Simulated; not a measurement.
**Variants of one calculation on the (110) slab of TiPbO3 (cut from a parent of space group no. 221; 10 atoms in the cell)**

```xyz
10
Lattice="3.9691 0.0000 0.0000 0.0000 5.6131 0.0000 0.0000 0.0000 18.2098" Properties=species:S:1:pos:R:3 pbc="T T T"
Ti     1.9442     0.8413     8.3875
Ti     1.9909     3.4382    11.2121
Pb     0.1007     3.3988     8.3543
Pb     0.0720     0.6990    11.3264
O      2.0418     4.9868     6.9705
O      1.9853     2.1690     6.9946
O      0.0590     0.6974     8.4108
O      1.8824     2.1317     9.7600
O      1.9066     4.8260     9.8404
O     -0.0758     3.4738    11.1957
```

Base run A: PBEsol, PAW files made with PBE, self-consistent single point.

Its settings: basis.ecutwfc = 420 eV; kpoints.mp_grid.grid = 7 5 1; hamiltonian.xc = pbesol; hamiltonian.pseudopotentials = {kind: paw} (the program's default PAW files); scf.occupations.method = cold; scf.occupations.width = 0.1 eV; efield.axis = 3; efield.dipole_correction = true.

The starting cell comes from a database of computed structures (which also holds hypothetical and non-ambient phases and stackings), without a prior relaxation at this level. The slab is cut from that crystal, and its faces are unrelaxed. Its atoms were displaced at random. Spin-orbit coupling is off. Spin polarisation is off, so a magnetic state, if there is one, cannot be reached. In the base run, forces exceed 1 eV/Å.

ΔF is the free energy per atom less that of run A. 

Runs:
- B: kpoints.mp_grid.grid: 7 5 1 → 4 3 1
- C: vacuum of 8 angstrom (first run: 14 Å)
- D: crystal.symmetry.detect: default → false
- E: efield.axis: 3 → default; efield.dipole_correction: true → default
- F: scf.mixing.preconditioner: default (the program chose LDOS) → kerker; scf.mixing.q_tf: default → 1.5
- G: scf.mixing.algorithm: default (the program chose MSR1) → broyden; scf.mixing.beta: default → 0.1
- H: scf.mixing.algorithm: default (the program chose MSR1) → msr1

```json
[
 {"run": "A", "ΔF (meV/atom)": "0.00", "largest force (eV/Å)": "6.190", "k-points": "18"},
 {"run": "B", "ΔF (meV/atom)": "-3.6", "largest force (eV/Å)": "6.227", "k-points": "7"},
 {"run": "C", "ΔF (meV/atom)": "0.60", "largest force (eV/Å)": "6.192", "k-points": "18"},
 {"run": "D", "ΔF (meV/atom)": "0.00", "largest force (eV/Å)": "6.190", "k-points": "18"},
 {"run": "E", "ΔF (meV/atom)": "-17.5", "largest force (eV/Å)": "6.221", "k-points": "18"},
 {"run": "F", "ΔF (meV/atom)": "0.00", "largest force (eV/Å)": "6.190", "k-points": "18"},
 {"run": "G", "ΔF (meV/atom)": "0.00", "largest force (eV/Å)": "6.190", "k-points": "18"},
 {"run": "H", "ΔF (meV/atom)": "0.00", "largest force (eV/Å)": "6.190", "k-points": "18"}
]
```

Run B against A: The free energy falls by 3.6 meV/atom and the largest force goes from 6.190 to 6.227 eV/Å.

Run E against A: The free energy goes down by 17.5 meV/atom and the largest force goes from 6.190 to 6.221 eV/Å.

Run F against A: The free energy is nearly the same (within 1 meV/atom) and the largest force stays at 6.190 eV/Å.

Keys are those of the program.
